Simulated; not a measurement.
Base system: InAs in the zinc blende structure (space group F-43m, No. 216; a = 6.1863 Å). Axes: x, y, z lie along the cube axes.

(Cell as relaxed with PBE.)

Levels (PAW): PBE (420 eV, without spin-orbit coupling); r2SCAN (500 eV, scalar-relativistic without spin-orbit coupling).

Each level relaxes its own structure.

```tsv
base	PBE	r2SCAN
volume per atom	29.59 Å³	28.50 Å³
lattice parameter a	618.6 pm	610.9 pm
band gap	zero	0.08 eV
```

Now apply this change: uniaxial strain ε_zz = −5.58 %, all other strain components held at zero; the atoms relax in the strained cell.

```json
[
 {"quantity": "energy relative to the base (free energy F)", "PBE": "+21 meV/atom", "r2SCAN": "(withheld)"},
 {"quantity": "shortest interatomic distance", "PBE": "263.0 pm", "r2SCAN": "(withheld)"},
 {"quantity": "pressure (mean of the normal stresses, compression positive)", "PBE": "3.1 GPa", "r2SCAN": "(withheld)"}
]
```

Question: Given the PBE results, estimate those of r2SCAN.

Answer: 
- energy relative to the base (free energy F), r2SCAN: +24 meV/atom
- shortest interatomic distance, r2SCAN: 259.7 pm
- pressure (mean of the normal stresses, compression positive), r2SCAN: 3.7 GPa

PBE's energy relative to the base lies 2.5 meV/atom below r2SCAN's; PBE's shortest interatomic distance lies 3.3 pm above r2SCAN's (1.3 %); PBE's pressure lies 0.6 GPa below r2SCAN's. Neither level is exact; r2SCAN is the comparison here, not a measurement.

Whether these cells are dynamically stable was not tested. The final runs are not spin-polarised. The zero or small gap of InAs can change with the level of theory.
